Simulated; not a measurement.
## Au on monolayer 1H MoS2, one in a 3x3 cell, started at the site 'top S'

Host crystal: monolayer 1H MoS2, with a band gap (PBE, scalar-relativistic without spin-orbit coupling).

All values below come from PBE (plane waves to 420 eV, PAW).

Slab: 28 atoms; k 2x2x1, smearing 0.01 eV, dipole-corrected; 1 atoms held, the rest relaxed; held to the part of the start's symmetry that mesh and held atoms allow; spin-polarised, ending with about 1.0 μB a cell; orders that need a larger cell were not tried, no spin-orbit, no U, no dispersion correction. At the end it is bonded to S. In PBE it is, or lies within 0.03 eV of, the lowest of the starts that converged.

```json
{
 "adsorption energy against an atom of fcc Au": "2.36 eV",
 "change_of_the_step_from_the_bottom_to_the_top_vacuum_level_against_the_clean_slab": "0.15 eV",
 "energy_released_by_relaxation": "0.041 eV",
 "height of the binding atom over the mean of the host atoms within 0.3 Å of the top one": "2.338 Å",
 "magnetic_moment_of_the_cell": "1.00 μB",
 "nearest_host_atoms_of_the_binding_atom": "S at 2.35 Å, S at 3.95 Å, S at 3.95 Å",
 "largest_move_of_a_host_atom": "0.01 Å",
 "cost": "about 4 core-minutes (a rough figure)"
}
```

A negative adsorption energy means that the adsorbate is more stable on the surface than in its reference.
